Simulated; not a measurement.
Levels about the gap of amorphous Si₄₈N₆₀ (108 atoms in a cell of 1242 Å³, 2.93 g/cm³; zone centre alone, so wide bands show as single levels with stretches between that a denser mesh fills), at the geometry that PBE relaxed, where it gives -0.5 GPa on a denser mesh. The participation number counts the atoms over which a state spreads; weights are charges in smoothed Voronoi cells. The levels come from a single point, so bond lengths are those of that geometry. Method of the levels: PBE, scalar-relativistic without spin-orbit coupling. Sampling: the zone centre alone; Fermi-Dirac width 0.02 eV; no spin polarisation. The usual formal charges leave 12 electrons over, so the level spacing at the Fermi energy parts defect or band states and needn't be the band gap. At PBE the levels at both edges of the gap are localised (band-tail or defect states), and the next levels out on either side lie 2.1 eV apart at the zone centre; the lower of these, too, is largest on a Si atom with 3 neighbours.

A CHGNet melt-quench gave the starting glass, which DFT then relaxed. N atoms were pushed apart under 1.9 Å during the dynamics, to hinder bonds among them. The hot cell was widened where its pressure passed 15 GPa and brought back towards the set density. It is the lowest in DFT energy of 2 quenches. It is a model cell: composition and starting density were chosen by hand, and all elements were melted together. No dispersion term was used. Its density started from a set value of 2.93 and ended at 2.93 g/cm³. The quench (nominally 300 K/ps over its main leg) was far faster than any real one, so the model tends to hold more defects than a real film. A cell of this size samples the disorder only roughly. The volume was held where the preparation left it, at a PBE pressure of -0.5 GPa (tension). Stress components on the final sampling reach 3.1 GPa.

| E - E(highest filled), eV | filling | participation number | largest on | weight N | weight Si |
|---|---|---|---|---|---|
| -1.64 | filled | 31.9 | N, 3 neighbours | 0.88 | 0.12 |
| -1.56 | filled | 16.3 | N, 3 neighbours | 0.87 | 0.13 |
| -1.43 | filled | 37.3 | N, 3 neighbours | 0.72 | 0.28 |
| -1.17 | filled | 15.7 | Si, 3 neighbours | 0.58 | 0.42 |
| -1.11 | filled | 13.1 | Si, 4 neighbours | 0.61 | 0.39 |
| -0.50 | filled | 16.3 | Si, 3 neighbours | 0.49 | 0.51 |
| 0.00 | filled | 6.5 | Si, 3 neighbours | 0.42 | 0.58 |
| 0.63 | empty | 7.6 | Si, 3 neighbours | 0.34 | 0.66 |
| 1.61 | empty | 22.9 | Si, 4 neighbours | 0.44 | 0.56 |
| 1.80 | empty | 48.1 | Si, 4 neighbours | 0.46 | 0.54 |
| 2.12 | empty | 14.9 | Si, 3 neighbours | 0.43 | 0.57 |
| 2.15 | empty | 23.2 | Si, 4 neighbours | 0.44 | 0.56 |
| 2.28 | empty | 47.3 | Si, 4 neighbours | 0.44 | 0.56 |
| 2.43 | empty | 46.5 | Si, 3 neighbours | 0.44 | 0.56 |

Most localised among these is the filled level at +0.00 eV, on a Si atom, which has 3 neighbours (N 1.79 Å, N 1.79 Å, N 1.87 Å).
